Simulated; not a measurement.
A calculation on L1₀ (CuAu-type) FePd returned lattice constant a 2.715 Å and lattice parameter c 3.734 Å (two-atom tetragonal cell), magnetic moment on the Fe site 3.41 μB.

Task: Which level of theory produced these numbers?
(A) r²SCANh
(B) r²SCAN
(C) r²SCAN0
(D) HSE06

Result: A, r²SCANh

The others give: r²SCAN 2.707 Å, 3.739 Å, 3.27 μB; HSE06 2.751 Å, 3.739 Å, 3.49 μB; r²SCAN0 2.750 Å, 3.715 Å, 3.58 μB.

Unless a cell is named, each level is at its own relaxed cell (HSE06 14.15, r²SCAN 13.70, r²SCAN0 14.05, r²SCANh 13.76 Å³/atom).

Spin-polarised runs: r²SCAN (parallel moments), HSE06 (parallel moments), r²SCAN0 (parallel moments), r²SCANh (parallel moments).

The program's density-functional and Hartree–Fock values are scalar-relativistic unless marked +SOC, with PAW data made under PBE.
